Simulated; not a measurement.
Substrate model: Cu(111), 3x3 cell, 3 layers, lowest layer fixed; cell 7.6 x 7.6 Å at 60°; about 4 Å thick over the host's atoms, 9 atoms held. The geometries leave out these held atoms and Cu(16), a second-layer atom that hardly moves between the start and the top. Calculation: PBE-D3(BJ) (plane waves to 420 eV, PAW). Sampling: 4x4x1 k points. The slab states were run without spin polarisation. No Hubbard U. A thicker slab, a larger cell or a denser mesh can move such energies by a tenth of an eV or more. Barriers come from a climbing-image nudged elastic band between relaxed ends, or a saddle search from its top (force threshold 0.05 eV/Å), without zero-point or thermal terms. A partial Hessian shows a single imaginary mode at the top, within the atoms moved. The ends were relaxed from one prepared geometry each.

Elementary step: CH4 dissociates at its C-H bond, C on Cu and H on Cu (ending with Cu(0)-H(a1), Cu(6)-H(a1), Cu(12)-C(a0), Cu(15)-C(a0), Cu(15)-H(a1), Cu(21)-C(a0)).

Start:

```
atom     x (Å)   y (Å)  z (Å)
------  ------  ------  -----
Cu(0)    0.008   0.008  5.131
Cu(1)   -5.036   1.458  3.068
Cu(3)   -6.292   2.189  5.136
Cu(4)   -3.776   3.640  3.066
Cu(6)   -1.254  -2.175  5.130
Cu(7)    1.264  -0.723  3.066
Cu(9)   -5.032   0.007  5.138
Cu(10)  -2.515   1.458  3.068
Cu(12)  -3.772   2.186  5.130
Cu(13)  -1.255   3.640  3.067
Cu(15)   1.270  -2.175  5.127
Cu(18)  -2.512   0.007  5.138
Cu(19)   0.004   1.459  3.066
Cu(21)  -1.252   2.189  5.136
Cu(22)  -2.517  -2.907  3.067
Cu(24)  -3.772  -2.176  5.137
Cu(25)  -1.256  -0.724  3.067
C(a0)    0.167  -2.700  8.558
H(a1)   -0.077  -1.905  7.841
H(a2)    0.338  -3.636  8.011
H(a3)   -0.670  -2.829  9.255
H(a4)    1.074  -2.427  9.109
```

End:

```
atom     x (Å)   y (Å)  z (Å)
------  ------  ------  -----
Cu(0)    0.007   0.008  5.145
Cu(1)   -5.021   1.465  3.082
Cu(3)   -6.288   2.193  5.107
Cu(4)   -3.774   3.636  3.073
Cu(6)   -1.280  -2.168  5.147
Cu(7)    1.265  -0.743  3.070
Cu(9)   -5.027   0.005  5.110
Cu(10)  -2.516   1.461  3.066
Cu(12)  -3.768   2.173  5.188
Cu(13)  -1.272   3.644  3.076
Cu(15)   1.261  -2.188  5.249
Cu(18)  -2.531  -0.018  5.081
Cu(19)  -0.014   1.455  3.099
Cu(21)  -1.266   2.193  5.179
Cu(22)  -2.509  -2.901  3.064
Cu(24)  -3.766  -2.169  5.097
Cu(25)  -1.255  -0.723  3.042
C(a0)    1.363  -3.810  6.906
H(a1)   -0.071  -1.382  6.091
H(a2)    2.197  -4.411  7.311
H(a3)    0.435  -4.275  7.287
H(a4)    1.429  -2.814  7.373
```

Task: Give the geometry at the top of the path.

Result: 
```csv
atom,x (Å),y (Å),z (Å)
Cu(0),-0.02,0.01,5.13
Cu(1),-5.04,1.45,3.05
Cu(3),-6.30,2.18,5.12
Cu(4),-3.77,3.64,3.08
Cu(6),-1.28,-2.18,5.13
Cu(7),1.26,-0.74,3.08
Cu(9),-5.02,0.01,5.10
Cu(10),-2.52,1.45,3.06
Cu(12),-3.78,2.15,5.10
Cu(13),-1.28,3.65,3.10
Cu(15),1.27,-2.20,5.31
Cu(18),-2.52,0.00,5.13
Cu(19),0.00,1.45,3.06
Cu(21),-1.26,2.17,5.11
Cu(22),-2.52,-2.91,3.06
Cu(24),-3.77,-2.19,5.11
Cu(25),-1.26,-0.73,3.06
C(a0),1.11,-2.13,7.44
H(a1),0.10,-1.49,6.18
H(a2),2.04,-2.67,7.58
H(a3),0.26,-2.69,7.84
H(a4),1.16,-1.12,7.86
```
It lies 1.45 eV over the start.
